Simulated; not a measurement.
A run: MoTe2 with a change (two layers a cell, second turned by 180° and placed with Mo directly above Mo, a hypothetical stacking unlike 2H, where Mo lies above Te; start P6_3/mmc); DFT with r2SCAN+rVV10, PAW potentials and a 500 eV plane-wave cutoff, no spin-orbit coupling.

Input:

Input:
```yaml
crystal:
  lattice:
    - [3.5467836268, 0, 0]
    - [-1.7733918134, 3.0716047226, 0]
    - [0, 0, 14.4927053427]
  atoms:
    - { symbol: Te, position: [0.3333333333, 0.6666666667, 0.1263450001] }
    - { symbol: Mo, position: [0, 0, 0.25] }
    - { symbol: Te, position: [0.3333333333, 0.6666666667, 0.3736549999] }
    - { symbol: Te, position: [0.6666666667, 0.3333333333, 0.6263450001] }
    - { symbol: Mo, position: [0, 0, 0.75] }
    - { symbol: Te, position: [0.6666666667, 0.3333333333, 0.8736549999] }
basis: { ecutwfc: 500, ecutrho_ratio: 4, xc_grid: 4, fft_grid_basis: typed }
kpoints: { mp_grid: { grid: [11, 11, 3] } }
hamiltonian:
  xc: r2scan
  dispersion: rvv10
  pseudopotentials: { kind: paw }
scf: { occupations: { method: fermi_dirac, width: 0.05 }, convergence: { dr2_threshold: 0.0000000006 } }
output: { forces: true, stress: true }
checkpoint: { write: state.ck, write_every: 1000 }
```

Output (explanatory and most iteration lines left out):

```
Pseudopotential: Te, paw, valence charge 16
Pseudopotential: Mo, paw, valence charge 14
Crystal: 6 atoms, lattice volume = 157.888 Å³
Basis set: ecut = 500 eV, 4037 PW (Γ), exchange–correlation on 108×108×432 points (64 copies of the dense FFT grid, shifted against one another)
Bands: 52, of which v1, the nominal top of the filled ones, is band 46 counted from 1 (45 counted from 0)
Symmetry: 24 space group operations
Space group: P63/mmc (ITA 194), of the structure as read, at distance tolerance 5.4e-5 Å
k-points: 32 of 363
Functional: x = r2scan, c = r2scan + rvv10(b = 11.95, C = 0.0093); τ floored in thin density (d = 2e-4 eV/Å³)
SCF iter   1: F=—  HF=-37905.249024 eV  |F-HF|=—  |Δ(HF+E_count)|=         —  Δρ=8.40e-3  dr2=2.03e-1  dr2_τ=4.04e-2  ethr=1.77e-3  ⟨swp⟩=6.8  Hψ=6265  notcnv=0
SCF iter   2: F=—  HF=-37905.303016 eV  |F-HF|=—  |Δ(HF+E_count)|=   5.40e-2  Δρ=4.08e-3  dr2=2.59e-2  dr2_τ=1.02e-2  ethr=2.20e-4  ⟨swp⟩=3.0  Hψ=2806  notcnv=0  defer=14
SCF 1 converged in 9 iterations: F = -37905.310913 eV  dr2 = 1.02e-10
SCF converged after 9 iterations
Free energy (F): -37905.310913 eV
Internal energy: -37905.310911 eV  (E = F + TS)
E sigma→0 (E₀):  -37905.310912 eV
Entropy (-TS):   -0.000002 eV (-0.000 meV/atom)
Fermi energy:    11.897503 eV
--- Forces (eV/Å), atoms counted from 1 ---
  atom   1  Te     0.00000000     0.00000000     0.00014048
  atom   2  Mo    -0.00000000    -0.00000000     0.00000000
  atom   3  Te     0.00000000     0.00000000    -0.00014048
  atom   4  Te    -0.00000000    -0.00000000     0.00014048
  atom   5  Mo     0.00000000     0.00000000    -0.00000000
  atom   6  Te     0.00000000    -0.00000000    -0.00014048
--- Stress (GPa, compression-positive) ---
        0.004795       0.000000      -0.000000
        0.000000       0.004795       0.000000
       -0.000000       0.000000       0.006399
  P = ⅓ Tr σ = 0.0053 GPa (0.053 kbar)
```

Spin-orbit coupling is missing from the scalar runs, and it is large for Te. Each relaxation kept the symmetry of its starting cell; stability was not tested.
